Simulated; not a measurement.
The parent structure is TiC in the rock salt structure (space group Fm-3m, No. 225; a = 4.3330 Å; relaxed with 0.1 eV smearing). Axes: x, y, z lie along the cube axes.

(Cell as relaxed with PBE.)

Levels (PAW): PBE (420 eV, spin-orbit coupling left out); r2SCAN (500 eV, spin-orbit coupling left out).

Each level relaxes its own structure.

```csv
base,PBE,r2SCAN
volume per atom,10.17 Å³,10.13 Å³
lattice parameter a,4.333 Å,4.328 Å
band gap,zero,zero
```

The change: the cell is compressed by 0.93 % along x with no lateral relaxation; the atoms relax in the strained cell.

```csv
quantity,PBE,r2SCAN
shortest interatomic distance,2.146 Å,[?]
"pressure (mean of the normal stresses, compression positive)",2.4 GPa,[?]
energy relative to the base (free energy F),+1.5 meV/atom,[?]
```

What does r2SCAN give?


- shortest interatomic distance, r2SCAN: 2.144 Å
- pressure (mean of the normal stresses, compression positive), r2SCAN: 2.5 GPa
- energy relative to the base (free energy F), r2SCAN: +1.5 meV/atom

PBE's shortest interatomic distance lies 0.0026 Å above r2SCAN's (0.1 %); the two agree on the energy relative to the base. Neither level is exact; r2SCAN is the comparison here, not a measurement.

Whether these cells are dynamically stable was not tested. The final runs are not spin-polarised.
